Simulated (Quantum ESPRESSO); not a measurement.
**Quantum ESPRESSO run on La2Cd2O5 (Pnma, 36 atoms in the cell): self-consistent single point**

Method: LDA (PZ), GBRV 1.5 ultrasoft (LDA) pseudopotentials (plane waves; Quantum ESPRESSO 7.5).

This input was run:

```fortran
&CONTROL
    calculation = 'scf',
    prefix = 'la2cd2o5',
    outdir = './tmp',
    pseudo_dir = './',
    tprnfor = .true.,
    tstress = .true.,
/
&SYSTEM
    ibrav = 0,
    nat = 36,
    ntyp = 3,
    ecutwfc = 40,
    ecutrho = 200,
    occupations = 'smearing',
    smearing = 'gauss',
    degauss = 0.00147,
/
&ELECTRONS
    conv_thr = 1.0d-10,
/
ATOMIC_SPECIES
La   138.9055  la_lda_v1.uspp.F.UPF
Cd   112.4140  cd_lda_v1.uspp.F.UPF
O     15.9990  o_lda_v1.2.uspp.F.UPF
CELL_PARAMETERS {angstrom}
   6.221440000     0.000000000     0.000000000
   0.000000000    16.048170000     0.000000000
   0.000000000     0.000000000     6.022770000
ATOMIC_POSITIONS {angstrom}
La    5.835275219    1.858699049    2.967298324
La    0.386164781   14.189470951    3.055471676
La    3.496884781   14.189470951    5.978683324
La    2.724555219    1.858699049    0.044086676
La    2.724555219    6.165385951    0.044086676
La    3.496884781    9.882784049    5.978683324
La    0.386164781    9.882784049    3.055471676
La    5.835275219    6.165385951    2.967298324
Cd    0.000000000    0.000000000    0.000000000
Cd    3.110720000    0.000000000    3.011385000
Cd    3.110720000    8.024085000    3.011385000
Cd    0.000000000    8.024085000    0.000000000
Cd    0.449685683   12.036127500    0.142016917
Cd    5.771754317    4.012042500    5.880753083
Cd    2.661034317    4.012042500    3.153401917
Cd    3.560405683   12.036127500    2.869368083
O     0.457275840    2.250916324    0.814639870
O     5.764164160   13.797253676    5.208130130
O     2.653444160   13.797253676    3.826024870
O     3.567995840    2.250916324    2.196745130
O     3.567995840    5.773168676    2.196745130
O     2.653444160   10.275001324    3.826024870
O     5.764164160   10.275001324    5.208130130
O     0.457275840    5.773168676    0.814639870
O     0.449872326    4.012042500    3.742549278
O     5.771567674   12.036127500    2.280220722
O     2.660847674   12.036127500    0.731164278
O     3.560592326    4.012042500    5.291605722
O     1.944511072    8.588820102    1.105238523
O     4.276928928    7.459349898    4.917531477
O     1.166208928    7.459349898    4.116623523
O     5.055231072    8.588820102    1.906146477
O     5.055231072   15.483434898    1.906146477
O     1.166208928    0.564735102    4.116623523
O     4.276928928    0.564735102    4.917531477
O     1.944511072   15.483434898    1.105238523
K_POINTS {automatic}
3 1 3  0 0 0
```

Log, with long lists cut:

```
     Message from routine setup:
     using ibrav=0 with symmetry is DISCOURAGED, use correct ibrav instead
     G-vector sticks info
     --------------------
     sticks:   dense  smooth     PW     G-vecs:    dense   smooth      PW
     Sum        5685    4545   1239               193863   138677   19485

     bravais-lattice index     =            0
     lattice parameter (alat)  =      11.7568  a.u.
     unit-cell volume          =    4057.9745 (a.u.)^3
     number of atoms/cell      =           36
     number of atomic types    =            3
     number of electrons       =       304.00
     number of Kohn-Sham states=          182
     kinetic-energy cutoff     =      40.0000  Ry
     charge density cutoff     =     200.0000  Ry
     scf convergence threshold =      1.0E-10
     mixing beta               =       0.7000
     number of iterations used =            8  plain     mixing
     Exchange-correlation= SLA  PZ   NOGX NOGC
                           (   1   1   0   0   0   0   0)

     crystal axes: (cart. coord. in units of alat)
               a(1) = (   1.000000   0.000000   0.000000 )
               a(2) = (   0.000000   2.579494   0.000000 )
               a(3) = (   0.000000   0.000000   0.968067 )

     reciprocal axes: (cart. coord. in units 2 pi/alat)
               b(1) = (  1.000000  0.000000  0.000000 )
               b(2) = (  0.000000  0.387673  0.000000 )
               b(3) = (  0.000000  0.000000  1.032986 )

     ./la_lda_v1.uspp.F.UPF
     Pseudo is Ultrasoft + core correction, Zval = 11.0
     Using radial grid of  995 points,  8 beta functions with:
     Q(r) pseudized with  8 coefficients,  rinner =    1.700   1.700   1.700
                                                       1.700   1.700   1.700
                                                       1.700

     ./cd_lda_v1.uspp.F.UPF
     Pseudo is Ultrasoft + core correction, Zval = 12.0
     Using radial grid of  889 points,  6 beta functions with:
     Q(r) pseudized with  6 coefficients,  rinner =    1.000   1.000   1.000
                                                       1.000   1.000

     ./o_lda_v1.2.uspp.F.UPF
     Pseudo is Ultrasoft + core correction, Zval =  6.0
     Using radial grid of  737 points,  5 beta functions with:
     Q(r) pseudized with  8 coefficients,  rinner =    0.900   0.900   0.900
                                                       0.900   0.900

     atomic species   valence    mass     pseudopotential
     La               11.00   138.90550     La( 1.00)
     Cd               12.00   112.41400     Cd( 1.00)
     O                 6.00    15.99900     O ( 1.00)

      8 Sym. Ops., with inversion, found ( 6 have fractional translation)

   Cartesian axes

     site n.     atom                  positions (alat units)
         1        La     tau(   1) = (   0.9379300   0.2987570   0.4769472  )
         2        La     tau(   2) = (   0.0620700   2.2807374   0.4911197  )
         3        La     tau(   3) = (   0.5620700   2.2807374   0.9609806  )
         4        La     tau(   4) = (   0.4379300   0.2987570   0.0070862  )
         5        La     tau(   5) = (   0.4379300   0.9909902   0.0070862  )
         6        La     tau(   6) = (   0.5620700   1.5885043   0.9609806  )
   [... 25 lines left out ...]
        32        O      tau(  32) = (   0.8125500   1.3805196   0.3063835  )
        33        O      tau(  33) = (   0.8125500   2.4887220   0.3063835  )
        34        O      tau(  34) = (   0.1874500   0.0907724   0.6616834  )
        35        O      tau(  35) = (   0.6874500   0.0907724   0.7904169  )
        36        O      tau(  36) = (   0.3125500   2.4887220   0.1776500  )

     number of k points=     4  Gaussian smearing, width (Ry)=  0.0015
                       cart. coord. in units 2pi/alat
        k(    1) = (   0.0000000   0.0000000   0.0000000), wk =   0.2222222
        k(    2) = (   0.0000000   0.0000000   0.3443288), wk =   0.4444444
        k(    3) = (   0.3333333   0.0000000   0.0000000), wk =   0.4444444
        k(    4) = (   0.3333333   0.0000000   0.3443288), wk =   0.8888889

     Dense  grid:   193863 G-vectors     FFT dimensions: (  54, 144,  54)

     Smooth grid:   138677 G-vectors     FFT dimensions: (  48, 128,  48)

     Initial potential from superposition of free atoms

     starting charge     299.7705, renormalised to     304.0000

     negative rho (up, down):  8.259E-01 0.000E+00

     Self-consistent Calculation

     iteration #  1     ecut=    40.00 Ry     beta= 0.70
     Davidson diagonalization with overlap
     ethr =  1.00E-02,  avg # of iterations =  2.0

     negative rho (up, down):  7.819E-01 0.000E+00

     total energy              =   -2378.26424352 Ry
     estimated scf accuracy    <       8.05916709 Ry

     iteration #  2     ecut=    40.00 Ry     beta= 0.70
     Davidson diagonalization with overlap
     ethr =  2.65E-03,  avg # of iterations =  6.8

     negative rho (up, down):  4.562E-01 0.000E+00

     total energy              =   -2374.82031750 Ry
     estimated scf accuracy    <      40.64330602 Ry

     iteration #  3     ecut=    40.00 Ry     beta= 0.70
     Davidson diagonalization with overlap
     ethr =  2.65E-03,  avg # of iterations =  7.2

     negative rho (up, down):  5.191E-01 0.000E+00

     total energy              =   -2382.60130341 Ry
     estimated scf accuracy    <       0.89663025 Ry

   [... 12 blocks of this kind left out ...]

     iteration # 16     ecut=    40.00 Ry     beta= 0.70
     Davidson diagonalization with overlap
     ethr =  2.11E-12,  avg # of iterations =  2.0

     negative rho (up, down):  6.469E-01 0.000E+00

     total energy              =   -2382.67720677 Ry
     estimated scf accuracy    <          1.3E-09 Ry

     iteration # 17     ecut=    40.00 Ry     beta= 0.70
     Davidson diagonalization with overlap
     ethr =  4.30E-13,  avg # of iterations =  5.0

     negative rho (up, down):  6.469E-01 0.000E+00

     End of self-consistent calculation

          k = 0.0000 0.0000 0.0000 ( 17373 PWs)   bands (ev):

   -22.0727 -22.0593 -22.0323 -22.0221 -22.0186 -22.0094 -21.9862 -21.9732
    -8.8096  -8.7194  -8.6757  -8.6668  -8.6626  -8.5637  -8.5630  -8.5461
    -8.5201  -8.4654  -8.4565  -8.2896  -8.0095  -7.8685  -7.7939  -7.7876
   [... 20 lines left out ...]

          k = 0.0000 0.0000 0.3443 ( 17333 PWs)   bands (ev):

   -22.0605 -22.0473 -22.0370 -22.0241 -22.0182 -22.0047 -21.9970 -21.9839
    -8.7202  -8.7177  -8.6307  -8.6234  -8.5953  -8.5618  -8.4730  -8.4628
    -8.4281  -8.4200  -8.3744  -8.3631  -8.2742  -8.1244  -8.0647  -8.0177
   [... 20 lines left out ...]

   [... 2 blocks of this kind left out ...]

     the Fermi energy is     8.8231 ev

!    total energy              =   -2382.67720677 Ry
     estimated scf accuracy    <          4.1E-11 Ry
     smearing contrib. (-TS)   =      -0.00000000 Ry
     internal energy E=F+TS    =   -2382.67720677 Ry

     The total energy is F=E-TS. E is the sum of the following terms:
     one-electron contribution =    -428.58314066 Ry
     hartree contribution      =     441.54153199 Ry
     xc contribution           =    -847.03609915 Ry
     ewald contribution        =   -1548.59949895 Ry

     convergence has been achieved in  17 iterations

     negative rho (up, down):  6.469E-01 0.000E+00

     Forces acting on atoms (cartesian axes, Ry/au):

     atom    1 type  1   force =    -0.00473206   -0.00267467   -0.00323114
     atom    2 type  1   force =     0.00473206    0.00267467    0.00323114
     atom    3 type  1   force =     0.00473206    0.00267467   -0.00323114
     atom    4 type  1   force =    -0.00473206   -0.00267467    0.00323114
     atom    5 type  1   force =    -0.00473206    0.00267467    0.00323114
     atom    6 type  1   force =     0.00473206   -0.00267467   -0.00323114
   [... 25 lines left out ...]
     atom   32 type  3   force =     0.00302682   -0.00693872    0.00099505
     atom   33 type  3   force =     0.00302682    0.00693872    0.00099505
     atom   34 type  3   force =    -0.00302682   -0.00693872   -0.00099505
     atom   35 type  3   force =    -0.00302682   -0.00693872    0.00099505
     atom   36 type  3   force =     0.00302682    0.00693872   -0.00099505

     Total force =     0.037944     Total SCF correction =     0.000010

     negative rho (up, down):  6.469E-01 0.000E+00
          total   stress  (Ry/bohr**3)                   (kbar)     P=      -85.63
  -0.00060954   0.00000000   0.00000000          -89.67        0.00        0.00
   0.00000000  -0.00056573   0.00000000            0.00      -83.22        0.00
   0.00000000   0.00000000  -0.00057112            0.00        0.00      -84.01

   JOB DONE.
```

The run converged in 17 iterations.

The starting cell comes from a database of computed structures (which also holds hypothetical and non-ambient phases and stackings), without a prior relaxation at this level. With a pressure of about -9 GPa the cell is away from its equilibrium volume at this level.

Cost on one core of a shared machine: roughly 20 min.
